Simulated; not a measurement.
The reference is Pt in the fcc (Cu type) structure (space group Fm-3m, No. 225; a = 3.9719 Å; relaxed with 0.1 eV smearing). Axes: x, y, z lie along the cube axes.

One thing is altered: biaxial strain +0.22 %, plane normal [001], relaxed out of plane (Cartesian); in-plane vectors clamped, the third vector and the atoms free.

Levels (PAW, earlier PAW set): PBE (420 eV, no SOC); r2SCAN (500 eV, no spin-orbit coupling).

The geometry is relaxed with PBE.

| Property | Value |
|---|---|
| PBE pressure | -0.3 GPa |

**Question.** Predict the pressure from r2SCAN.

**Answer.** The pressure shrinks by 5.8 GPa (-0.3 GPa → -6.1 GPa).

Single points use the geometry relaxed with PBE. Their cutoffs differ, which shifts pressures a little. Stability against distortions was not tested. All final runs are without spin polarisation.
